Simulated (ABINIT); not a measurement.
**A self-consistent single point of SrAsPt (P6_3/mmc, 6 atoms in the cell) with ABINIT**

Level of theory: LDA (PW92), norm-conserving pseudopotentials (PseudoDojo nc-sr-04 LDA standard) (plane waves; ABINIT).

The input file:

```
# SrAsPt, PseudoDojo nc-sr-04 LDA standard
pp_dirpath "./"
pseudos "Sr.upf, As.upf, Pt.upf"
acell 8.0978239312 8.0978239312 17.2388621657
rprim
         1.0000000000    0.0000000064    0.0000000000
        -0.5000000055    0.8660254006    0.0000000000
         0.0000000000    0.0000000000    1.0000000000
natom 6
ntypat 3
znucl 38 33 78
typat 1 1 2 2 3 3
xcart
         0.0000000000    0.0000000000    8.6194310829
         0.0000000000    0.0000000000    0.0000000000
        -0.0000000298    4.6752808265   12.9291466243
         4.0489119507    2.3376404391    4.3097155414
        -0.0000000298    4.6752808265    4.3097155414
         4.0489119507    2.3376404391   12.9291466243
ecut 42 Ha
ixc 7
occopt 3
tsmear 0.1 eV
nband 54
kptopt 1
ngkpt 7 7 3
nshiftk 1
shiftk 0 0 0
nstep 80
tolvrs 1.0e-12
prtwf 0
prtden 0
prtvol 1
enunit 2
```

The program printed (abridged):

```
 Symmetries : space group P6_3/m m c (#194); Bravais hP (primitive hexag.)

 -outvars: echo values of preprocessed input variables --------
            acell      8.0978239312E+00  8.0978239312E+00  1.7238862166E+01 Bohr
             ecut      4.20000000E+01 Hartree
           enunit           2
              ixc           7
         kptrlatt        7    0    0      0    7    0      0    0    3
          kptrlen      5.17165865E+01
            natom           6
            nband          54
            ngfft          48      48     108
             nkpt          16
            nstep          80
             nsym          24
           ntypat           3
           occopt           3
            rprim      1.0000000000E+00  6.4000000000E-09  0.0000000000E+00
                      -5.0000000550E-01  8.6602540060E-01  0.0000000000E+00
                       0.0000000000E+00  0.0000000000E+00  1.0000000000E+00
          spgroup         194
           tolvrs      1.00000000E-12
           tsmear      3.67493254E-03 Hartree
            typat      1  1  2  2  3  3
             xred      0.0000000000E+00  0.0000000000E+00  5.0000000000E-01
                       0.0000000000E+00  0.0000000000E+00  1.4502288259E-12
                       3.3333333333E-01  6.6666666667E-01  7.5000000000E-01
                       6.6666666667E-01  3.3333333333E-01  2.5000000000E-01
                       3.3333333333E-01  6.6666666667E-01  2.5000000000E-01
                       6.6666666667E-01  3.3333333333E-01  7.5000000000E-01
            znucl       38.00000   33.00000   78.00000

== DATASET  1 ==================================================================

 Exchange-correlation functional for the present dataset will be:
  LDA: Perdew-Wang 92 LSD fit to Ceperley-Alder data - ixc=7
 Citation for XC functional:
  J.P.Perdew and Y.Wang, PRB 45, 13244 (1992)

 Real(R)+Recip(G) space primitive vectors, cartesian coordinates (Bohr,Bohr^-1):
 R(1)=  8.0978239  0.0000001  0.0000000  G(1)=  0.1234900  0.0712970  0.0000000
 R(2)= -4.0489120  7.0129212  0.0000000  G(2)= -0.0000000  0.1425939  0.0000000
 R(3)=  0.0000000  0.0000000 17.2388622  G(3)=  0.0000000  0.0000000  0.0580085
 Unit cell volume ucvol=  9.7898466E+02 bohr^3
 Angles (23,13,12)=  9.00000000E+01  9.00000000E+01  1.20000000E+02 degrees

 getcut: wavevector=  0.0000  0.0000  0.0000  ngfft=  48  48 108
         ecut(hartree)=     42.000   => boxcut(ratio)=   2.03181

12 -1012 2 -1 1812                            pspcod,pspxc,lmax,lloc,mmax
     nproj     2     2     2     0

12 -1012 2 -1 1326                            pspcod,pspxc,lmax,lloc,mmax
     nproj     2     2     2     0

12 -1012 3 -1 1340                            pspcod,pspxc,lmax,lloc,mmax
     nproj     2     2     2     2

   1.14902941E+04                                ecore*ucvol(ha*bohr**3)

_setup2: Arith. and geom. avg. npw (full set) are   12726.905   12726.899

--- !BeginCycle
solver: {iscf: 7, nstep: 80, nline: 4, wfoptalg: 0, }
tolerances: {tolvrs: 1.00E-12, }
...

     iter   Etot(hartree)      deltaE(h)  residm     vres2
 ETOT  1  -538.18470250214    -5.382E+02 1.135E+00 5.112E+03
 ETOT  2  -540.75507234500    -2.570E+00 5.880E-02 1.176E+04
 ETOT  3  -541.96659699284    -1.212E+00 1.983E-02 1.423E+03
 ETOT  4  -542.01733393535    -5.074E-02 1.278E-02 8.205E+02
 ETOT  5  -542.04573087157    -2.840E-02 3.646E-03 4.768E+02
 ETOT  6  -542.08538486030    -3.965E-02 1.726E-02 1.025E+01
   [... 5 lines left out ...]
 ETOT 12  -542.08627009004    -1.163E-10 1.079E-03 9.248E-08
 ETOT 13  -542.08627009005    -1.478E-11 7.643E-04 7.738E-09
 ETOT 14  -542.08627009007    -2.319E-11 5.796E-04 5.083E-11
 ETOT 15  -542.08627009006     9.891E-12 3.839E-04 4.504E-12
 ETOT 16  -542.08627009006     5.684E-13 3.026E-04 1.173E-13

 At SCF step   16       vres2   =  1.17E-13 < tolvrs=  1.00E-12 =>converged.

 Cartesian components of stress tensor (hartree/bohr^3)
  sigma(1 1)=  2.03283779E-04  sigma(3 2)=  0.00000000E+00
  sigma(2 2)=  2.03283779E-04  sigma(3 1)=  0.00000000E+00
  sigma(3 3)=  1.55303215E-04  sigma(2 1)= -5.99212285E-13

 ----iterations are completed or convergence reached----

 reduced coordinates (array xred) for    6 atoms
       0.000000000000      0.000000000000      0.500000000001
       0.000000000000      0.000000000000      0.000000000001
       0.333333333333      0.666666666667      0.750000000001
       0.666666666667      0.333333333333      0.250000000001
       0.333333333333      0.666666666667      0.250000000001
       0.666666666667      0.333333333333      0.750000000001
 cartesian forces (eV/Angstrom) at end:
    1     -0.00000000000000    -0.00000000000000    -0.00000000000000
    2     -0.00000000000000    -0.00000000000000    -0.00000000000000
    3      0.00000000000000     0.00000000000000    -0.00000000000000
    4      0.00000000000000    -0.00000000000000    -0.00000000000000
    5     -0.00000000000000    -0.00000000000000    -0.00000000000000
    6     -0.00000000000000     0.00000000000000    -0.00000000000000
 frms,max,avg= 1.0459565E-25 3.2643002E-25   0.000E+00  0.000E+00  0.000E+00 e/A
 length scales=  8.097823931200  8.097823931200 17.238862165700 bohr
              =  4.285183863566  4.285183863566  9.122412960113 angstroms
 Fermi (or HOMO) energy (hartree) =   0.28284   Average Vxc (hartree)=  -0.40219
 Eigenvalues (hartree) for nkpt=  16  k points:
 kpt#   1, nband= 54, wtk=  0.00680, kpt=  0.0000  0.0000  0.0000 (reduced coord)
  -3.32758   -3.32758   -1.64309   -1.64309   -1.64309   -1.64309   -1.63284   -1.63283
  -1.02313   -1.02313   -1.02313   -1.02313   -1.02123   -1.02123   -1.02123   -1.02123
  -1.02092   -1.02092   -0.99915   -0.99903   -0.34510   -0.33922   -0.33791   -0.33791
  -0.33763   -0.33763   -0.14954   -0.13414    0.10021    0.10021    0.10572    0.10572
   0.14216    0.16418    0.18084    0.18084    0.19075    0.19075    0.19972    0.22714
   0.30903    0.33019    0.33269    0.33269    0.36736    0.37029    0.37029    0.41784
   0.41879    0.41879    0.42774    0.42774    0.48232    0.48564
      occupation numbers for kpt#   1
   2.00000    2.00000    2.00000    2.00000    2.00000    2.00000    2.00000    2.00000
   2.00000    2.00000    2.00000    2.00000    2.00000    2.00000    2.00000    2.00000
   2.00000    2.00000    2.00000    2.00000    2.00000    2.00000    2.00000    2.00000
   2.00000    2.00000    2.00000    2.00000    2.00000    2.00000    2.00000    2.00000
   2.00000    2.00000    2.00000    2.00000    2.00000    2.00000    2.00000    2.00000
   0.00160    0.00001    0.00000    0.00000    0.00000    0.00000    0.00000    0.00000
   0.00000    0.00000    0.00000    0.00000    0.00000    0.00000
 prteigrs : prtvol=0 or 1, do not print more k-points.

 Fermi (or HOMO) energy (eV) =   7.69639   Average Vxc (eV)= -10.94412
 Eigenvalues (   eV  ) for nkpt=  16  k points:
 kpt#   1, nband= 54, wtk=  0.00680, kpt=  0.0000  0.0000  0.0000 (reduced coord)
 -90.54794  -90.54794  -44.71070  -44.71070  -44.71069  -44.71069  -44.43174  -44.43166
 -27.84073  -27.84073  -27.84072  -27.84072  -27.78907  -27.78907  -27.78906  -27.78906
 -27.78075  -27.78065  -27.18822  -27.18506   -9.39065   -9.23055   -9.19491   -9.19491
  -9.18742   -9.18742   -4.06911   -3.65005    2.72693    2.72693    2.87667    2.87667
   3.86824    4.46755    4.92080    4.92080    5.19051    5.19051    5.43476    6.18069
   8.40919    8.98501    9.05302    9.05302    9.99624   10.07623   10.07623   11.36998
  11.39597   11.39597   11.63929   11.63929   13.12456   13.21494
 prteigrs : prtvol=0 or 1, do not print more k-points.

--- !EnergyTerms
comment             : Components of total free energy in Hartree
kinetic             :  2.45260825149472E+02
hartree             :  1.51361236278714E+02
xc                  : -1.10798122799833E+02
Ewald energy        : -3.13463140455254E+02
psp_core            :  1.17369500127422E+01
local_psp           : -4.50334013582894E+02
non_local_psp       : -7.58452976215621E+01
internal            : -5.42081563018614E+02
'-kT*entropy'       : -4.70707144984644E-03
total_energy        : -5.42086270090064E+02
total_energy_eV     : -1.47509175806564E+04
band_energy         : -5.67125401597342E+01
...

-Cartesian components of stress tensor (GPa)         [Pressure= -5.5103E+00 GPa]
- sigma(1 1)=  5.98081427E+00  sigma(3 2)=  0.00000000E+00
- sigma(2 2)=  5.98081426E+00  sigma(3 1)=  0.00000000E+00
- sigma(3 3)=  4.56917758E+00  sigma(2 1)= -1.76294311E-08

 Calculation completed.
```

The run converged in 16 iterations.

The starting cell comes from a database of computed structures (which also holds hypothetical and non-ambient phases and stackings), without a prior relaxation at this level. Its lattice was rescaled by a random factor within 2.5 % of one. Spin polarisation is off. With a pressure of about -6 GPa the cell is away from its equilibrium volume at this level.

Cost on one core of a shared machine: roughly 9 min.
